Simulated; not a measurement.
# Point defect Si vacancy + F on the C site (V_Si+F_C) in 3C silicon carbide

The numbers are results of PBE, PAW (plane waves to 420 eV), not measurements. The supercell holds 64 host sites (2×2×2 repeats of the unit cell), with a 2×2×2 shifted k-point sampling for the final energies. Sites at the start: the Si site; C 1.90 Å away. Finite-size correction: monopole term and site-potential alignment. Dielectric constants: PBE linear response of the host. Host gap at this level: 1.37 eV. Finite-size and sampling errors can reach tenths of an eV here. The semilocal functional narrows the gap, so deep levels can fall outside it. Spin–orbit coupling is left out. Each state is the lowest found from its start.

Formation energies E_f are given with the Fermi level at the valence-band maximum. Chemical conditions: C-rich (Δμ(C) = 0.00 eV, Δμ(Si) = -0.41 eV, Δμ(F) = -3.81 eV, bounded by SiF4 molecule; only phases computed here count, gases as isolated molecules at 0 K); Si-rich (Δμ(C) = -0.41 eV, Δμ(Si) = 0.00 eV, Δμ(F) = -3.91 eV, bounded by SiF4 molecule; only phases computed here count, gases as isolated molecules at 0 K). Reference phases: C: graphite, F: F2 molecule in a box, Si: silicon.

```
charge         moment (μB)  largest move off a lattice site (Å)  image correction with alignment (eV)  E_f, C-rich (eV)  E_f, Si-rich (eV)  above the lowest spin state (eV)
------  ------------------  -----------------------------------  ------------------------------------  ----------------  -----------------  --------------------------------
+1†     not spin-polarised                                 0.25                                 -0.20                 –                  –                              0.00
0†                     1.0                                 0.26                                  0.00              7.54               7.65                              0.00
0†                     1.0                                 0.26                                  0.00              7.54               7.65                              0.00
−1†                    0.0                                 0.32                                  0.54                 –                  –                              0.00
−1†     not spin-polarised                                 0.32                                  0.54                 –                  –                              0.00
```

† Not settled in this cell, so no level is given: charge +1: no spin-polarised start tried; charge 0: a level filled in part; charge −1: a level filled in part, level within 0.1 eV of a band edge or past it.

Starting moments that weren't kept: charge 0 began with 3 μB and ended with 1.0; charge −1 began with 2 μB and ended with 0.0.

Flagged in the runs: a strain field that reaches the edge of the cell.

All states together cost about 100 core-minutes (a rough figure).
